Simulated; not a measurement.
NH3 on the (0001) surface of alpha quartz (every outer O closed by H; a constructed slab, bottom: O), one in a cell of 22 Å², started at the site 'top H'

Host crystal: alpha quartz, with a band gap (PBE, scalar-relativistic without spin-orbit coupling).

The numbers are results of PBE with D3(BJ) dispersion (plane waves to 420 eV, PAW), not measurements.

Set-up: 25 atoms, 9.4 Å thick at the start with caps and adatoms under the adsorbate (thin: gaps and levels are the slab's own); mesh 5x5x1; 0.01 eV smearing; dipole correction on; 10 atoms held, the rest relaxed; no symmetry held; no spin, no spin-orbit, no U. At the end no host atom lies within bonding distance. In D3-corrected PBE it is, or lies within 0.03 eV of, the lowest of the starts that converged.

```
Quantity                                                                                                                                                          Result
--------------------------------------------------------------------------------------  --------------------------------------------------------------------------------
adsorption energy against NH3(g)                                                                                                                                -0.56 eV
gap of the slab on its k-mesh                                                                                                                                    4.27 eV
highest filled level below the top vacuum level                                                                                                                  5.28 eV
change of the step from the bottom to the top vacuum level, against the clean slab                                                                              -2.69 eV
energy released by relaxation                                                                                                                                    1.36 eV
height of the binding atom over the mean of the host atoms within 0.3 Å of the top one                                                                           1.235 Å
nearest host atoms of the binding atom                                                                                             H at 1.63 Å, O at 2.65 Å, O at 2.84 Å
largest move of a host atom                                                                                                                                       0.80 Å
caution                                                                                 the clean host was not checked against rearrangement in a larger or rattled cell
note                                                                                                     in the relaxation the adsorbate left its starting site by 0.5 Å
cost                                                                                                                                      around 13 core-minutes (rough)
```

A negative adsorption energy means that the adsorbate is more stable on the surface than in its reference.
